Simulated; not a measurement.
# BeF2 (P3₁21, No. 152): properties by level of theory

```csv
level (code),equilibrium lattice constant a (Å),lattice parameter c (Å),cohesive energy (eV/atom)
PBEsol,4.758,5.205,?
PBE-D4,4.750,5.204,?
PBEsol-D3(BJ),4.682,5.141,5.55
r²SCAN,4.680,5.138,5.36
r²SCAN-D4,4.646,?,5.39
Hartree–Fock,4.809,5.264,?
```

**Question.** What belongs in the gaps?

**Answer.** 
- PBEsol, cohesive energy (eV/atom): 5.49
- PBE-D4, cohesive energy (eV/atom): 5.34
- r²SCAN-D4, lattice parameter c (Å): 5.112
- Hartree–Fock, cohesive energy (eV/atom): 4.25

The program's density-functional and Hartree–Fock values are scalar-relativistic unless marked +SOC, with PAW data made under PBE.

Free atoms are spin-polarised, in the lowest state found; at levels without +SOC their spin–orbit coupling is left out.
